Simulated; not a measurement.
Base system: PbI2 in the CdI2 type structure (space group P-3m1, No. 164; a = 4.5590 Å, c = 6.9727 Å). Axes: x lies along a and z along c of the hexagonal cell.

(Cell as relaxed with PBE-D3(BJ).)

Levels (PAW): PBE-D3(BJ) (420 eV, no spin-orbit coupling); PBEsol-D3(BJ) (420 eV, scalar-relativistic without spin-orbit coupling).

Each level relaxes its own structure.

```json
[
 {"base": "volume per atom", "PBE-D3(BJ)": "41.84 Å³", "PBEsol-D3(BJ)": "38.35 Å³"},
 {"base": "lattice parameter a", "PBE-D3(BJ)": "455.9 pm", "PBEsol-D3(BJ)": "443.9 pm"},
 {"base": "band gap", "PBE-D3(BJ)": "2.18 eV", "PBEsol-D3(BJ)": "1.92 eV"}
]
```

Now apply this change: biaxial strain +1.84 %, plane normal [001], relaxed out of plane (Cartesian); in-plane vectors clamped, the third vector and the atoms free.

| quantity | PBE-D3(BJ) | PBEsol-D3(BJ) |
|---|---|---|
| band gap | 2.16 eV | 1.91 eV |
| electron mass | 1.2 mₑ along k, 0.24 mₑ across (at A) | 0.90 mₑ along k, 0.21 mₑ across (at A) |
| hole mass | 0.80 mₑ along k, 0.70 mₑ across (at A) | 0.57 mₑ along k, 0.40 mₑ across (at A) |
| pressure (mean of the normal stresses, compression positive) | -3.0 kbar | -3.3 kbar |

PBE-D3(BJ)'s band gap lies 0.25 eV above PBEsol-D3(BJ)'s. Neither level is exact; PBEsol-D3(BJ) is the comparison here, not a measurement.

With I and Pb present, leaving out spin-orbit coupling can change the band edges. Effective masses come from finite differences of ±0.01 Å⁻¹. Along k means along the line from Γ to the band edge. Stability against distortions was not tested.
